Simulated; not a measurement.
## ZnSe, response to strain

The reference is ZnSe in the zinc blende structure (space group F-43m, No. 216).

```xyz
2
Lattice="0.0000 2.8665 2.8665 2.8665 0.0000 2.8665 2.8665 2.8665 0.0000" Properties=species:S:1:pos:R:3 pbc="T T T"
Se     4.2998     4.2998     4.2998
Zn     0.0000     0.0000     0.0000
```

Cartesian axes are those of the cell as printed.

Strains are applied to the cell and any free atomic positions relax.

Method: PBE, PAW, cutoff 420 eV, spin-orbit coupling left out.

Candidates:
(a) uniaxial strain ε_xx = −0.59 %
(b) uniaxial strain ε_yy = +1.39 %
(c) strain tensor (xx, yy, zz, yz, xz, xy) = (+2.05, +0.00, −1.35, −0.42, +0.23, +0.59) %
(d) isotropic strain −3.01 %

Before the change:

```
Property   Result
--------  -------
Band gap  1.15 eV
```

Q: Order them by band gap, highest first.

A: (d) isotropic strain −3.01 % (1.52 eV), (a) uniaxial strain ε_xx = −0.59 % (1.16 eV), (b) uniaxial strain ε_yy = +1.39 % (1.08 eV), (c) strain tensor (xx, yy, zz, yz, xz, xy) = (+2.05, +0.00, −1.35, −0.42, +0.23, +0.59) % (1.05 eV)

Stability against distortions was not tested.
